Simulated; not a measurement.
Take SiTe2 in the CdI2 type structure (space group P-3m1, No. 164; a model cell; layered, stacked along the Cartesian z axis) as the base.

```
CELL_PARAMETERS angstrom
      3.78569     0.00000     0.00000
     -1.89284     3.27850     0.00000
      0.00000     0.00000     6.75353
ATOMIC_POSITIONS crystal
  Si 0.00000 0.00000 0.00000
  Te 0.33333 0.66667 0.23835
  Te 0.66667 0.33333 0.76165
```

Calculations: Kohn–Sham DFT with the r2SCAN+rVV10 functional, run with PAW and 500 eV plane waves, without spin-orbit coupling.

Before the change:

The shortest interatomic distance is 2.714 Å.

Perturbation: the layers are restacked (two layers a cell, second shifted by a/√3 one way, start P-3m1; a/√3 is a third of the long diagonal of a hexagonal layer's cell, and shifts in brackets are in units of the in-plane vectors) and relaxed. The relaxed cell keeps P-3m1, so the layers did not slide sideways, and Te stays directly above Te across every other gap between layers.

Starting cell:

```xyz
6
Lattice="-1.8928 -3.2785 0.0000 -1.8928 3.2785 0.0000 0.0000 0.0000 -13.5071" Properties=species:S:1:pos:R:3 pbc="T T T"
Te    -1.8928    -1.0928     0.0000
Si     0.0000     0.0000   -11.8974
Te    -1.8928     1.0928   -10.2877
Te     0.0000     0.0000    -6.7535
Si    -1.8928     1.0928    -5.1438
Te    -1.8928    -1.0928    -3.5341
```

Question: How does this affect the energy relative to the base and shortest interatomic distance?

Answer: The energy goes up by 0.02 eV/atom (to 0.01 eV only: unlike meshes or grids); the shortest interatomic distance stays practically the same, at 2.712 Å (a difference of a few thousandths of an Å is not resolved between unlike k-meshes).

Whether these cells are dynamically stable was not tested. All final runs are without spin polarisation.
